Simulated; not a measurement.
```xyz
20
Lattice="3.2059 0.0000 0.0000 -1.6030 2.7764 0.0000 0.0000 0.0000 26.4146" Properties=species:S:1:pos:R:3 pbc="T T T"
B      0.0000     0.0000    -0.0007
P      0.0000     0.0000     1.9897
B      0.0000     3.7019     2.6521
P      0.0000     3.7019     4.6184
B      0.0000     1.8509     5.2764
P      0.0000     1.8509     7.2437
B      0.0000     0.0000     7.9039
P      0.0000     0.0000     9.8927
B      0.0000     1.8509    10.5585
P      0.0000     1.8509    12.5443
B      0.0000     0.0000    13.2096
P      0.0000     0.0000    15.1972
B      0.0000     1.8509    15.8605
P      0.0000     1.8509    17.8255
B      0.0000     3.7019    18.4857
P      0.0000     3.7019    20.4744
B      0.0000     1.8509    21.1392
P      0.0000     1.8509    23.1265
B      0.0000     3.7019    23.7898
P      0.0000     3.7019    25.7550
```

The numbers are results of PBE (plane waves to 420 eV, PAW), not measurements. Spin–orbit coupling is left out; PBE gaps are too small against experiment. Its k-point mesh 9×9×2, Fermi–Dirac width 0.01 eV.

Task: Which polytype is this, and how does it compare with the cubic form?

Result: BP 10H (hcchhhchhc), stacking ACBABABCBC, hexagonality 60 %, space group P3m1 (a stacking that need not occur in nature); +4.6 meV/atom against 3C, layer spacing over a = 0.8239 (ideal 0.8165).
